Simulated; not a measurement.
# Pressure series in KI

Start from KI in the rock salt structure (space group Fm-3m, No. 225; a = 7.092 Å).

Cell and atoms are relaxed at each pressure.

Computed with Kohn–Sham DFT with the r2SCAN functional, run with PAW and 500 eV plane waves, no spin-orbit coupling.

Candidates:
(a) pressure 7 GPa
(b) pressure 30 GPa
(c) pressure 100 GPa

For the base:

The band gap comes out as 4.58 eV.

Problem. Order them by band gap, highest first.

Solution. (a) pressure 7 GPa (4.75 eV), (b) pressure 30 GPa (3.47 eV), (c) pressure 100 GPa (1.08 eV)

Spin-orbit coupling, missing from the scalar runs, can matter with I. Load acts through the strain it causes; cell and atoms are relaxed under it. Whether these cells are dynamically stable was not tested. The rock salt structure is kept at every pressure, though real KI changes to the CsCl structure below the lowest pressure listed, so all three compressed cells are hypothetical.
